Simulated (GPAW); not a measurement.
```
CELL_PARAMETERS angstrom
      3.55497     0.00000     0.00000
      0.00000     3.55497     0.00000
      0.00000     0.00000     5.06876
ATOMIC_POSITIONS crystal
  Sc 0.50000 0.00000 0.70585
  Sc 0.00000 0.50000 0.29415
  O  0.00000 0.00000 0.50000
  O  0.50000 0.50000 0.50000
  F  0.50000 0.50000 0.00000
  F  0.00000 0.00000 0.00000
```

Level of theory: LDA (Perdew-Wang 92), GPAW PAW datasets LDA (gpaw-data 1.0.1) (plane waves; GPAW).

The set-up and first iterations of a GPAW log for ScOF (P4/nmm, 6 atoms in the cell):

```
Input parameters:
  convergence: {bands: -6,
                density: 1e-05}
  kpts: [7 7 5]
  maxiter: 100
  mode: {ecut: 900,
         name: pw}
  nbands: -8
  occupations: {name: fermi-dirac,
                width: 0.0}
  symmetry: {symmorphic: False,
             tolerance: 0.0005}

species:
  Sc:
    name: Scandium
    Z: 21.0
    valence: 11
    core: 10
    charge: 0.0
    file: Sc.LDA.gz

    # Using partial waves for Sc as LCAO basis

  O:
    name: Oxygen
    Z: 8.0
    valence: 6
    core: 2
    charge: 0.0
    file: O.LDA.gz

    # Using partial waves for O as LCAO basis

  F:
    name: Fluorine
    Z: 9.0
    valence: 7
    core: 2
    charge: 0.0
    file: F.LDA.gz

    # Using partial waves for F as LCAO basis

Reference energy: -50936.990146  # eV

Spin-paired calculation

Convergence criteria:
 Maximum [total energy] change in last 3 cyles: 0.0005 eV / valence electron
   [... lines left out ...]

Density mixing:
  Method: separate
  Backend: pulay
  Linear mixing parameter: 0.05
  old densities: 5
  Damping of long wavelength oscillations: 50

Hamiltonian:
  XC and Coulomb potentials evaluated on a 56*56*72 grid
  External potential:
    NoExternalPotential

Number of atoms: 6
Number of atomic orbitals: 42
Number of bands in calculation: 32
Number of valence electrons: 48
Bands to converge: 26

Density initialized from atomic densities
  32 bands from LCAO basis set

Atomic positions and initial magnetic moments

Positions:
   0 Sc     1.777485    0.000000    3.577781    ( 0.0000,  0.0000,  0.0000)
   1 Sc     0.000000    1.777485    1.490975    ( 0.0000,  0.0000,  0.0000)
   2 O      0.000000    0.000000    2.534378    ( 0.0000,  0.0000,  0.0000)
   3 O      1.777485    1.777485    2.534378    ( 0.0000,  0.0000,  0.0000)
   4 F      1.777485    1.777485    0.000000    ( 0.0000,  0.0000,  0.0000)
   5 F      0.000000    0.000000    0.000000    ( 0.0000,  0.0000,  0.0000)

Unit cell:
           periodic     x           y           z      points  spacing
  1. axis:    yes    3.554970    0.000000    0.000000    28     0.1270
  2. axis:    yes    0.000000    3.554970    0.000000    28     0.1270
  3. axis:    yes    0.000000    0.000000    5.068756    36     0.1408

  Lengths:   3.554970   3.554970   5.068756
  Angles:   90.000000  90.000000  90.000000

Effective grid spacing dv^(1/3) = 0.1314
     iter     time        total  log10-change:
                         energy   eigst   dens
iter:   1 --:--:--   -55.484793   +0.86
iter:   2 --:--:--   -54.155089   +0.09  -1.04
iter:   3 --:--:--   -49.523315   +0.37  -1.09
iter:   4 --:--:--   -49.972402   -0.09  -1.44
iter:   5 --:--:--   -51.848455   -0.13  -1.46
```

How does the run end?

The run converged in 37 iterations. Its thresholds were met; that alone does not show that basis and mesh suffice. It ends on: free energy E − TS (from the program's reference atoms) -50.0536 eV; top of the valence band (on the code's own zero) 4.62 eV; gap on the k-point mesh 4.45 eV; largest force (vector length) 0.246 eV/Å. The log goes on:

```
   [... 2 lines left out ...]
iter:   8 --:--:--   -50.049504   -1.01  -2.05
iter:   9 --:--:--   -50.162613   -1.10  -2.31
iter:  10 --:--:--   -50.056985   -1.66  -2.03
iter:  11 --:--:--   -50.066221   -2.39  -2.54
iter:  12 --:--:--   -50.054838c  -2.11  -2.49
iter:  13 --:--:--   -50.055229c  -2.11  -2.65
iter:  14 --:--:--   -50.054240c  -2.86  -3.03
iter:  15 --:--:--   -50.054101c  -3.51  -3.22
iter:  16 --:--:--   -50.054058c  -4.25  -3.09
   [... 14 lines left out ...]
iter:  31 --:--:--   -50.053627c  -6.43  -4.43
iter:  32 --:--:--   -50.053627c  -6.83  -4.76
iter:  33 --:--:--   -50.053631c  -5.68  -4.84
iter:  34 --:--:--   -50.053627c  -5.82  -4.36
iter:  35 --:--:--   -50.053627c  -6.58  -5.05c
iter:  36 --:--:--   -50.053627c  -7.29  -4.97
iter:  37 --:--:--   -50.053627c  -7.91c -5.20c
Converged after 37 iterations.

Dipole moment: (-0.000000, -0.000000, 0.000000) |e|*Ang

Energy contributions relative to reference atoms: (reference = -50936.990146)

Kinetic:        +43.191761
Potential:      -47.365940
External:        +0.000000
XC:             -46.472361
Entropy (-ST):   +0.000000
Local:           +0.592913
SIC:             +0.000000
--------------------------
Free energy:    -50.053627
Extrapolated:   -50.053627

Showing only first 2 kpts
 Kpt  Band  Eigenvalues  Occupancy
  0    22      4.38695    2.00000
  0    23      4.38695    2.00000
  0    24      9.07262    0.00000
  0    25      9.42386    0.00000

  1    22      4.43328    2.00000
  1    23      4.43328    2.00000
  1    24      9.11666    0.00000
  1    25      9.39546    0.00000

Fermi level: 6.84756

Gap: 4.450 eV
Transition (v -> c):
  (s=0, k=17, n=23, [0.29, 0.29, 0.40]) -> (s=0, k=0, n=24, [0.00, 0.00, 0.00])
Direct/indirect transitions are different
Direct gap: 4.624 eV
   [... lines left out ...]
Energy (eV): -50.053627

Forces in eV/Ang:
  0 Sc    0.00000    0.00000    0.24575
  1 Sc    0.00000    0.00000   -0.24575
  2 O     0.00000    0.00000    0.00000
  3 O     0.00000    0.00000    0.00000
  4 F     0.00000    0.00000    0.00000
  5 F     0.00000    0.00000    0.00000

Stress tensor:
     0.025137     0.000000     0.000000
     0.000000     0.025137     0.000000
     0.000000     0.000000     0.028414
Stress (GPa, Voigt): [4.0274 4.0274 4.5525 0.     0.     0.    ]
```

For comparison: a first run was changed to give this one (lattice scaled by 0.98), and from it to this one the free energy falls by 33.4 meV/atom, the forces on the Sc atoms reverse direction at nearly the same size (0.248 to 0.246 eV/Å) and the gap on the mesh goes from 4.274 to 4.450 eV.

The starting cell comes from a database of computed structures (which also holds hypothetical and non-ambient phases and stackings), without a prior relaxation at this level. For this run, on top of that: lattice scaled by 0.98.

The run was DFT LDA (Perdew-Wang 92), plane waves, GPAW PAW datasets LDA (gpaw-data 1.0.1). Main settings of its input:

| setting | value |
|---|---|
| mode | pw |
| ecut | 900 eV |
| xc | LDA |
| kpts | 7 7 5 |
| mesh shift (steps) | 0 0 0 |
| occupations.name | fermi-dirac |
| occupations.width | 0 eV |
| nbands | -8 |
| convergence.density | 1e-05 e/electron |
| convergence.bands | -6 |
| symmetry.symmorphic | false |
| symmetry.tolerance | 0.0005 |
